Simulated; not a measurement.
Step 3 of the relaxation of Pb on the Si site + C vacancy in 4H silicon carbide, charge 0: positions (Å) and forces (eV/Å). Calculation: PBE, PAW (plane waves to 420 eV). 2×2×2 shifted k-points, no spin polarisation. The relaxation began from host sites, with small random moves.

```
95
Lattice="9.2823 0.0000 0.0000 0.0000 10.7182 0.0000 0.0000 0.0000 10.1293" Properties=species:S:1:pos:R:3:forces:R:3 pbc="T T T"
Pb    -0.1398     0.0614     5.4247    0.1625    0.0818   -0.2695
Si     0.0114    -0.0013    10.1518    0.0390   -0.0946   -0.1328
Si    -0.0040     1.8167     2.5142   -0.0748    0.0037    0.2528
Si    -0.0058     3.5574     7.5908    0.0938    0.0217    0.0750
Si     1.6003     0.7427     7.6982   -0.0597    0.0482    0.0905
Si     1.5658     2.7125     5.0728   -0.4021   -0.0882   -0.1809
Si     1.5622     2.6826    10.1432   -0.0699    0.1487   -0.0702
Si     1.5500     4.4706     2.5400   -0.0147   -0.0001   -0.0256
C     -0.0148     0.0050     1.9212   -0.0407    0.0198    0.0558
C     -0.0096     2.0214     4.3656    0.0431    0.0422   -0.0889
C      0.0084     3.5646     9.4922   -0.0126    0.0402    0.0529
C      1.5753     0.8942     9.5696    0.0016   -0.1204   -0.0905
C      1.5550     2.6939     1.8970   -0.0134   -0.0966   -0.0726
C      1.5121     2.5886     6.9788   -0.0062    0.0174    0.0056
C      1.5613     4.4934     4.4427    0.1658    0.0219    0.1249
Si     0.0035     5.3615     5.0630   -0.1163    0.0758   -0.1561
Si     0.0040     5.3542    10.1228    0.0349   -0.0539    0.0799
Si    -0.0050     7.1425     2.5306    0.0323    0.0408   -0.0106
Si     0.1614     8.9507     7.6778   -0.0733   -0.0029    0.2384
Si     1.5562     6.2267     7.5976    0.1254   -0.0294    0.0366
Si     1.5714     7.9910     5.0553   -0.0976    0.2811    0.1245
Si     1.5650     8.0251    10.1434   -0.0350   -0.0190    0.1591
Si     1.5420     9.8223     2.5477   -0.0696    0.0771    0.1077
C      0.0013     5.3564     1.8951    0.0175   -0.0003   -0.0504
C      0.0068     5.3539     6.9577    0.0364   -0.0711    0.0411
C     -0.0070     7.1495     4.4336    0.0372   -0.0912    0.0728
C      0.0141     8.9189     9.5516    0.1081   -0.0806    0.0143
C      1.5549     6.2411     9.5018   -0.0281    0.0742   -0.0342
C      1.5487     8.0388     1.9086    0.0734   -0.1279   -0.0162
C      1.6002     7.9970     6.9600    0.0606   -0.1280   -0.0656
C      1.6408     9.7529     4.4440    0.0538    0.0104    0.0148
Si     3.1117    -0.0120     5.0779   -0.3218    0.0285   -0.4428
Si     3.1144    -0.0077    10.1564    0.0347   -0.0282    0.0597
Si     3.0872     1.7847     2.5365    0.0200    0.0228    0.0604
Si     3.0788     3.5320     7.6023   -0.0192    0.0566   -0.0265
Si     4.6320     0.9062     7.6055   -0.0428   -0.1263   -0.1075
Si     4.6386     2.6684     5.0548   -0.1200    0.0583    0.0067
Si     4.6401     2.6750    10.1296    0.0133    0.0135    0.0391
Si     4.6395     4.4612     2.5298    0.0221   -0.0165   -0.0207
C      3.0956    -0.0009     1.9135   -0.0574   -0.0547   -0.0544
C      3.1319    -0.0232     6.9499    0.0508   -0.0435    0.4289
C      3.0793     1.7817     4.4441    0.1901   -0.0968   -0.0315
C      3.0977     3.5678     9.4984    0.0280   -0.0251    0.0108
C      4.6479     0.8900     9.4975    0.0116    0.0383   -0.0101
C      4.6355     2.6744     1.8972   -0.0248    0.0551   -0.0482
C      4.6373     2.6820     6.9570    0.0322   -0.0629    0.0254
C      4.6400     4.4485     4.4314   -0.0443   -0.0499    0.0597
Si     3.1080     5.3507     5.0676    0.0077    0.0695   -0.0846
Si     3.0989     5.3532    10.1284    0.0351   -0.0140    0.0004
Si     3.1003     7.1395     2.5321   -0.0271    0.0531    0.0478
Si     3.1222     8.9130     7.6006    0.1353    0.0458   -0.0363
Si     4.6409     6.2405     7.5970    0.0476    0.1380   -0.0306
Si     4.6406     8.0382     5.0560    0.0310   -0.0669    0.0338
Si     4.6489     8.0352    10.1282    0.0195   -0.0262    0.0036
Si     4.6394     9.8250     2.5279    0.0415   -0.0100   -0.0468
C      3.0972     5.3581     1.8954   -0.0252   -0.0254   -0.0094
C      3.0987     5.3285     6.9637   -0.0814   -0.1067    0.0321
C      3.1164     7.1244     4.4340   -0.0141   -0.1022    0.0092
C      3.1026     8.9310     9.5068   -0.0185   -0.0149   -0.0600
C      4.6425     6.2499     9.4973    0.0128   -0.0027    0.0399
C      4.6421     8.0394     1.8960    0.0169   -0.0287   -0.0443
C      4.6597     8.0322     6.9600    0.0217   -0.2136   -0.0597
C      4.6131     9.8143     4.4200   -0.0677    0.1610    0.1325
Si     6.1171    -0.0075     5.0563    0.0492   -0.1942   -0.6016
Si     6.2026    -0.0056    10.0958   -0.1205   -0.0440    0.0660
Si     6.1859     1.7859     2.5111    0.0265   -0.0830    0.1184
Si     6.1742     3.5987     7.5992   -0.0762    0.0959   -0.0493
Si     7.6382     0.9395     7.5006   -0.2502    0.3581    0.0990
Si     7.7011     2.7471     5.0399    0.2082    0.0347   -0.2181
Si     7.7375     2.6826    10.1016    0.0215   -0.0627   -0.0671
Si     7.7317     4.4690     2.5174   -0.0284    0.0285    0.0667
C      6.1846     0.0057     1.8643   -0.0997    0.0690   -0.1759
C      6.1310    -0.0111     6.9351    0.0496    0.0439    0.3787
C      6.1834     1.7820     4.4260    0.0184    0.0160   -0.0283
C      6.1822     3.5724     9.4954    0.0385   -0.0203   -0.0405
C      7.7642     0.8768     9.4242    0.1179    0.0140    0.0745
C      7.7219     2.6811     1.8673    0.0424   -0.0446   -0.1203
C      7.7075     2.7362     6.9403   -0.1297   -0.1581    0.0824
C      7.7182     4.5062     4.4212   -0.2057    0.1478    0.0277
Si     6.1654     5.3585     5.0633    0.1502    0.0524   -0.1393
Si     6.1911     5.3580    10.1241   -0.0606    0.0041   -0.0035
Si     6.1846     7.1384     2.5277    0.0061    0.0324    0.0675
Si     6.1994     8.9266     7.5879    0.1465    0.0468    0.0911
Si     7.7616     6.2826     7.5910   -0.0634   -0.2146    0.0967
Si     7.6973     8.0051     5.0571    0.2069    0.2197   -0.0986
Si     7.7425     8.0251    10.1251   -0.0998   -0.0809    0.0720
Si     7.6959     9.8079     2.5045    0.1632    0.0489    0.3758
C      6.1819     5.3572     1.8900    0.0287   -0.0189   -0.0552
C      6.1957     5.3842     6.9590   -0.0058    0.0028    0.0363
C      6.1659     7.1194     4.4319   -0.1263   -0.0912    0.0970
C      6.1956     8.9249     9.4914    0.0510   -0.0002   -0.0352
C      7.7406     6.2427     9.4920    0.0296    0.0903   -0.0280
C      7.7293     8.0220     1.8845    0.0180    0.0184   -0.0639
C      7.7958     8.0923     6.9686    0.0168    0.2584   -0.0368
C      7.5161     9.7159     4.3598   -0.0002   -0.1967   -0.1485
```

The cell's energy here lies 0.083 eV above the relaxed end, reached after 7 steps.
